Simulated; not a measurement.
# Co2C: response to strain

Consider Co₂C (space group Pnnm, No. 58; non-magnetic).

```yaml
crystal:
  lattice:
    - [4.30061, 0.00000, 0.00000]
    - [0.00000, 4.31394, 0.00000]
    - [0.00000, 0.00000, 2.84021]
  atoms:
    - { symbol: Co, position: [0.35289, 0.25613, 0.00000] }
    - { symbol: Co, position: [0.64711, 0.74387, 0.00000] }
    - { symbol: Co, position: [0.14711, 0.75613, 0.50000] }
    - { symbol: Co, position: [0.85289, 0.24387, 0.50000] }
    - { symbol: C, position: [0.00000, 0.00000, 0.00000] }
    - { symbol: C, position: [0.50000, 0.50000, 0.50000] }
```

Cartesian axes are those of the cell as printed.

Strains are applied to the cell and any free atomic positions relax; under biaxial strain the out-of-plane vector relaxes too.

Computed with PBEsol (PAW; 420 eV plane waves; no spin-orbit coupling), earlier PAW set.

Notes on the quantities. pressure: mean of the normal stresses, compression positive.

```json
[
 {"case": "base", "pressure": "0.0 GPa", "shortest interatomic distance": "1.877 Å"},
 {"case": "biaxial strain −4.85 %, plane normal [001]", "pressure": "___", "shortest interatomic distance": "___"},
 {"case": "biaxial strain +1.54 %, plane normal [001]", "pressure": "-4.3 GPa", "shortest interatomic distance": "1.875 Å"},
 {"case": "uniaxial strain ε_zz = +2.23 %", "pressure": "-6.2 GPa", "shortest interatomic distance": "1.880 Å"},
 {"case": "uniaxial strain ε_zz = +2.59 %", "pressure": "-7.1 GPa", "shortest interatomic distance": "1.880 Å"}
]
```

Fill in the withheld entries from the trend.


- biaxial strain −4.85 %, plane normal [001], pressure: 17.6 GPa
- biaxial strain −4.85 %, plane normal [001], shortest interatomic distance: 1.800 Å

Without a gap, meshes like the base's 11×11×16 leave anisotropic stresses uncertain by several tenths of a GPa, and small strain energies with them. No phonon test of stability was made. Starting moments died away, wholly or in part, for the base; another magnetic solution may exist. The final runs are not spin-polarised.
